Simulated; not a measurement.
Checking a run of the unnamed code on a (101) slab of NbP (cut from a parent of space group no. 109; 24 atoms in the cell). The aim is a self-consistent single point with DFT, PBE, plane waves, PAW files.

Cell that was meant: a = 3.3833 Å, b = 12.0786 Å, c = 22.8433 Å, α = 90.00°, β = 90.00°, γ = 90.00°.

Part of the input:

Unnamed-code input:
```yaml
basis:
  ecutwfc: 420.0 eV
kpoints:
  mp_grid: { grid: [1, 1, 1] }
hamiltonian:
  xc: pbe
  pseudopotentials: { paw: { folder: ./paw }, kind: paw }
```

Log, with long lists cut:

```
WARN dft: RAYON_NUM_THREADS=1 ignored (pool sized by the plan → 1); use --threads N
   [... lines left out ...]
Bands: 137, of which v1, the nominal top of the filled ones, is band 108 counted from 1 (107 counted from 0)
Symmetry: 4 space group operations
Space group: Cm (ITA 8), of the structure as read, at distance tolerance 9.8e-5 Å
k-points: 1
Initial density: superposition of atomic densities (neutral atoms: chi_scale 0, normalization atom)
Initial wavefunctions: pseudopotential atomic-orbital guess
Eigensolver: davidson
Functional: x = pbe(κ = 0.804, μ = 0.2195149727645171), c = pbe(β = 0.06672455060314922)
SCF iter   1: F=—  HF=-63715.855673 eV  |F-HF|=—  |Δ(HF+E_count)|=         —  Δρ=6.37e-2  dr2=9.49e1  ethr=3.10e-3  ⟨swp⟩=9.0  Hψ=776  notcnv=0
all-band conjugate gradients solve this SCF's bands
preconditioner: auto → LDOS
SCF iter   2: F=—  HF=-63732.429576 eV  |F-HF|=—  |Δ(HF+E_count)|=    1.66e1  Δρ=1.12e-1  dr2=3.87e2  ethr=3.10e-3  ⟨swp⟩=8.0  Hψ=463  notcnv=0  recentre
   [... lines left out ...]
SCF iter  12: F=—  HF=-63697.287855 eV  |F-HF|=—  |Δ(HF+E_count)|=   4.19e-7  Δρ=5.36e-6  dr2=6.09e-7  ethr=3.98e-9  ⟨swp⟩=2.0  Hψ=191  notcnv=0
SCF iter  13: F=—  HF=-63697.287855 eV  |F-HF|=—  |Δ(HF+E_count)|=  6.98e-10  Δρ=2.11e-6  dr2=1.49e-7  ethr=2.82e-10  ⟨swp⟩=3.0  Hψ=281  notcnv=0
SCF iter  14: F=-63697.287855 eV  HF=-63697.287855 eV  |F-HF|=9.11e-9  |Δ(HF+E_count)|=   2.13e-8  Δρ=7.84e-7  dr2=2.22e-8  ethr=4.63e-11  ⟨swp⟩=13.0  Hψ=582  notcnv=0
SCF 1 converged in 14 iterations: F = -63697.287855 eV  dr2 = 2.22e-8
Free energy (F): -63697.287855 eV
Internal energy: -63696.397573 eV  (E = F + TS)
E sigma→0 (E₀):  -63696.842714 eV
Entropy (-TS):   -0.890282 eV (-37.095 meV/atom)
Fermi energy:    3.299168 eV
--- Forces (eV/Å), atoms counted from 1 ---
  atom   1  Nb     0.00000000    -2.71209385     1.41742154
  atom   2  Nb    -0.00000000     2.19551939     2.15840843
  atom   3  Nb    -0.00000000    -2.71209385     1.41742154
  atom   4  Nb    -0.00000000     2.19551939     2.15840843
  atom   5  Nb     0.00000000    -1.23159990    -0.57513113
  atom   6  Nb     0.00000000     1.21276918     0.44185982
  atom   7  Nb     0.00000000    -1.23159990    -0.57513113
   [... lines left out ...]
  atom  24  P      0.00000000    -0.15581908     1.08512728
--- Stress (GPa, compression-positive) ---
        3.039237       0.000000       0.000000
        0.000000      -5.383831       2.019108
        0.000000       2.019108      -7.558780
  P = ⅓ Tr σ = -3.3011 GPa (-33.011 kbar)
  The stress holds the Pulay correction. Without it, at fixed plane waves, as pw.x and ABINIT print it: P = -3.3075 GPa
```

Question: Can these results be used? Check the input.

Answer: The run is not sound. The fault is a single k-point for a small metallic cell. One k-point cannot sample the Fermi surface of a small cell. To fix it, use a converged k-point mesh. The run converged in 14 iterations without an error; against the sound input the free energy goes up by 453 meV/atom and the largest force goes from 1.657 to 3.079 eV/Å.

The sound input it was made from differs as follows (other fixes are possible):
```diff
-  mp_grid: { grid: [1, 1, 1] }
+  mp_grid: { grid: [7, 2, 1] }
```

With that input, the run converged in 12 iterations: free energy E − TS (on the zero of these files) -63708.1526 eV; Fermi level (on the code's own zero) 3.52 eV; pressure averaged over the cell with its vacuum -3.96 GPa; largest force (vector length) 1.657 eV/Å (DFT, PBE, plane waves, PAW files).

On the sound input: the starting cell comes from a database of computed structures (which also holds hypothetical and non-ambient phases and stackings), without a prior relaxation at this level. The slab is cut from that crystal, and its faces are unrelaxed. Its lattice was rescaled in the plane by a random factor within 2.5 % of one. Spin polarisation is off. The two faces of this cut differ, and no dipole correction was used. Forces in this geometry exceed 1 eV/Å.
